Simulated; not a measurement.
Structure of liquid or glassy (it is in mid-quench) W16Si32 (periodic cell): The frame is taken from the quench, at a set temperature of 1885 K (mean kinetic temperature of the ramp that ends there 2285 K), run with the CHGNet potential and a short-range wall. The volume is set by the preparation, not predicted. It is a model cell: composition and starting density were chosen by hand, and all elements were melted together. Levels lie close to the Fermi energy in this frame, and no moments were tried. The stretch lasted under a few ps.

```yaml
crystal:
  lattice:
    - [8.97620, 0.00000, 0.00000]
    - [0.00000, 8.97620, 0.00000]
    - [0.00000, 0.00000, 8.97620]
  atoms:
    - { symbol: W, position: [0.76178, 0.95313, 0.23409] }
    - { symbol: W, position: [0.06865, 0.01353, 0.79990] }
    - { symbol: W, position: [0.83046, 0.08501, 0.52668] }
    - { symbol: W, position: [0.25041, 0.04600, 0.06471] }
    - { symbol: W, position: [0.25325, 0.94906, 0.53962] }
    - { symbol: W, position: [0.97119, 0.15990, 0.07267] }
    - { symbol: W, position: [0.85876, 0.46676, 0.09293] }
    - { symbol: W, position: [0.33956, 0.46820, 0.76057] }
    - { symbol: W, position: [0.53316, 0.45475, 0.07834] }
    - { symbol: W, position: [0.18766, 0.73051, 0.75164] }
    - { symbol: W, position: [0.47747, 0.21299, 0.85803] }
    - { symbol: W, position: [0.67464, 0.71418, 0.05094] }
    - { symbol: W, position: [0.90618, 0.29423, 0.77793] }
    - { symbol: W, position: [0.48447, 0.75326, 0.65873] }
    - { symbol: W, position: [0.54052, 0.73905, 0.34535] }
    - { symbol: W, position: [0.61323, 0.22806, 0.30089] }
    - { symbol: Si, position: [0.24200, 0.64359, 0.46277] }
    - { symbol: Si, position: [0.65842, 0.45488, 0.83444] }
    - { symbol: Si, position: [0.34085, 0.90252, 0.26765] }
    - { symbol: Si, position: [0.10660, 0.42848, 0.19335] }
    - { symbol: Si, position: [0.20350, 0.23323, 0.85372] }
    - { symbol: Si, position: [0.73029, 0.86131, 0.73704] }
    - { symbol: Si, position: [0.61702, 0.24785, 0.59911] }
    - { symbol: Si, position: [0.13715, 0.47196, 0.92669] }
    - { symbol: Si, position: [0.70737, 0.23453, 0.04266] }
    - { symbol: Si, position: [0.71476, 0.09789, 0.81378] }
    - { symbol: Si, position: [0.14703, 0.77928, 0.03543] }
    - { symbol: Si, position: [0.34347, 0.14434, 0.34914] }
    - { symbol: Si, position: [0.32887, 0.59374, 0.20344] }
    - { symbol: Si, position: [0.90103, 0.25343, 0.29841] }
    - { symbol: Si, position: [0.33770, 0.21743, 0.62410] }
    - { symbol: Si, position: [0.05580, 0.05213, 0.33261] }
    - { symbol: Si, position: [0.96628, 0.83128, 0.63794] }
    - { symbol: Si, position: [0.35286, 0.27154, 0.14083] }
    - { symbol: Si, position: [0.09737, 0.46971, 0.64532] }
    - { symbol: Si, position: [0.07508, 0.17473, 0.54814] }
    - { symbol: Si, position: [0.84664, 0.44147, 0.52836] }
    - { symbol: Si, position: [0.92430, 0.62109, 0.89135] }
    - { symbol: Si, position: [0.58293, 0.98459, 0.03800] }
    - { symbol: Si, position: [0.92381, 0.70478, 0.18139] }
    - { symbol: Si, position: [0.33450, 0.94446, 0.83239] }
    - { symbol: Si, position: [0.71052, 0.64357, 0.63017] }
    - { symbol: Si, position: [0.58869, 0.95778, 0.48728] }
    - { symbol: Si, position: [0.48391, 0.47768, 0.42563] }
    - { symbol: Si, position: [0.91241, 0.88771, 0.99948] }
    - { symbol: Si, position: [0.39235, 0.71167, 0.95379] }
    - { symbol: Si, position: [0.71923, 0.54603, 0.29752] }
    - { symbol: Si, position: [0.88554, 0.75825, 0.42716] }
```

All values below come from PBE, scalar-relativistic without spin-orbit coupling (plane waves to 420 eV, PAW). Sampling: one k-point at (1/4, 1/4, 1/4); Fermi-Dirac width 0.1 eV; no spin polarisation. One k-point is coarse where levels lie close to the Fermi energy, as here: forces can move by some tenths of an eV/Å on a denser mesh.

Task: What static pressure (without the ions' kinetic part) does the frame have on this sampling and cutoff?

Result: 9.60 GPa

Task: Predict the force on each atom.

Result: 
```tsv
atom	Fx	Fy	Fz
W1	1.60	1.12	1.93
W2	-1.85	0.24	0.12
W3	-0.82	-0.79	0.76
W4	-0.74	0.12	-0.47
W5	0.75	-0.07	-1.09
W6	1.49	-1.42	-2.60
W7	0.39	-3.02	-1.95
W8	3.60	1.26	-1.00
W9	-0.29	0.49	0.06
W10	-1.09	-2.48	1.06
W11	0.31	-0.79	2.02
W12	0.27	1.24	-1.34
W13	0.99	0.80	0.47
W14	-2.83	0.22	-0.21
W15	0.14	-1.13	-0.59
W16	-0.86	0.65	2.09
Si17	0.16	0.20	0.70
Si18	0.33	0.40	-0.22
Si19	-0.54	-1.80	0.00
Si20	1.33	0.05	0.73
Si21	-1.15	0.35	1.06
Si22	-0.91	1.72	1.61
Si23	0.13	0.38	0.21
Si24	-1.58	0.18	1.50
Si25	-0.54	0.21	-0.58
Si26	1.08	-0.20	-1.12
Si27	1.26	-0.11	0.62
Si28	0.82	0.12	1.65
Si29	-1.21	0.38	-0.16
Si30	-1.74	1.79	2.76
Si31	-0.15	-0.46	-1.70
Si32	0.23	-2.50	-2.03
Si33	0.17	-0.17	0.17
Si34	-0.05	2.30	-0.43
Si35	-1.20	-0.22	-1.22
Si36	1.27	1.85	2.59
Si37	0.43	-0.52	0.02
Si38	-0.82	1.01	-2.47
Si39	-2.54	0.17	-0.42
Si40	1.73	0.59	1.03
Si41	2.28	1.23	-1.52
Si42	2.11	-3.36	-1.15
Si43	-0.23	1.37	-0.10
Si44	-0.33	-0.75	0.98
Si45	-1.37	1.52	-0.90
Si46	1.71	-1.39	-0.19
Si47	-0.23	-0.83	1.17
Si48	-1.51	0.05	-1.83
```
(forces in eV/Å)
